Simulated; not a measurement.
The parent structure is an 8-atom supercell of PbS in the rock salt structure (space group Fm-3m, No. 225; a = 6.009 Å) at its relaxed geometry.

All numbers come from PBE, PAW, 420 eV (no spin-orbit coupling), earlier PAW set.

Base values:

The pressure is 0.1 GPa.

One thing is altered: one Pb atom is added in an open site, starting 2.60 Å from the nearest host atom, atoms relaxed at fixed cell, starting from a slightly rattled geometry.

### Question
What happens to the pressure?

### Answer
The pressure goes up by 6.5 GPa (0.1 GPa → 6.6 GPa).

### Question
What happens to the final site of the added atom?

### Answer
The final site of the added atom comes out as 3 S at 2.77 Å (trigonal pyramidal).

The host does not keep its rock salt arrangement: the sulfur atoms move far from their sites and lose their regular sixfold coordination. The values are thus those of a rebuilt, ordered Pb5S4 cell, not of a lone interstitial in intact PbS; dilute-limit values will differ. The mesh was chosen for an insulator and is coarse for the gapless case. The defect cell was run spin-polarised from small starting moments, which died away: it ends non-magnetic, with 0.0 μB.
